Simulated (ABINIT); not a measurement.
A short convergence ladder for Sc (P-3m1, 2 atoms in the cell)

```
Sc
1.0
    1.65996    -2.87514     0.00000
    1.65996     2.87514     0.00000
    0.00000     0.00000     5.28581
Sc
2
Direct
  0.33333   0.66667   0.25946
  0.66667   0.33333   0.75000
```

Base method: PBE, PAW (JTH v2.0 PBE PAW) (plane waves; ABINIT).

Base settings: pseudos = [Sc.GGA_PBE-JTH.xml]; ecut = 30 Ha; pawecutdg = 60 Ha; pawxcdev = 0; ixc = 11; occopt = 3; tsmear = 0.00367493 Ha; ngkpt = 4 4 2; nshiftk = 1; shiftk = 0 0 0.

The count of work is k-points × plane waves × bands × iterations; it is no time. Core times come from one kind of shared machine, to one figure; runs under 30 s give none.

**The cutoff for other potential files**

Level: DFT, PBE, plane waves, norm-conserving pseudopotentials (PseudoDojo nc-sr-05 PBE standard).

In this ladder: pseudos = [Sc.upf]; pawecutdg = default; pawxcdev = default; potentials = PseudoDojo nc-sr-05 PBE standard.

The second cell is the first with its lattice scaled by 0.98.

The mesh stays at the base's, so the ladder's end is converged at best in this setting alone.

Only quantities that move along the ladder and can be compared are tabulated.

| ecut | free energy less the last step's (meV/atom) | energy of the compressed cell less the first (meV/atom) | pressure (GPa) | largest difference of a force vector from the last step's (eV/Å) | count of work / last | core time / last (rough) |
|---|---|---|---|---|---|---|
| 18 Ha | 2029.47 | 35.63 | -40.05 | 0.015 | 0.086 | – |
| 21 Ha | 908.87 | -1.49 | -23.21 | 0.019 | 0.12 | – |
| 27 Ha | 129.03 | 11.11 | -6.09 | 0.013 | 0.20 | – |
| 33 Ha | 10.64 | 9.15 | -1.44 | 0.000 | 0.28 | 0.4 |
| 39 Ha | 0.62 | 9.09 | -0.76 | 0.000 | 0.33 | 0.4 |
| 47 Ha | 0.26 | 9.11 | -0.73 | 0.000 | 0.47 | 0.5 |
| 58 Ha | 0.15 | 9.11 | -0.73 | 0.000 | 0.64 | 0.7 |
| 78 Ha | 0.00 | 9.12 | -0.73 | 0.000 | 1.0 | 1 |

Coarsest ecut that holds the free energy within 1 meV/atom of the last step, with all finer ones: 39 Ha, at 0.33 of the last step's count of work and about 0.4 of the last step's time; the step before is off by 11 meV/atom.

Coarsest ecut that holds the pressure within 0.1 GPa of the last step, with all finer ones: 39 Ha, at 0.33 of the last step's count of work and about 0.4 of the last step's time; the step before is off by 0.71 GPa.

Coarsest ecut that holds the forces within 0.005 eV/Å of the last step, with all finer ones: 33 Ha, at 0.28 of the last step's count of work and about 0.4 of the last step's time; the step before is off by 0.013 eV/Å.

The energy difference between the two cells stays within 1 meV/atom of the last step's from 33 Ha on, the total only from 39 Ha on: much of the error is common to both cells and cancels.

At the lowest cutoff the pressure lies 39.3 GPa under the last step's, the usual sign of Pulay stress in an incomplete plane-wave basis.

On the base run: the starting cell has typed, rounded lattice constants, without a prior relaxation at this level. Its lattice was rescaled by up to half a per cent. One atom was moved a little off its site on purpose. Without a gap this mesh is coarse (it stands for a supercell whose shortest vector is 11 Å).
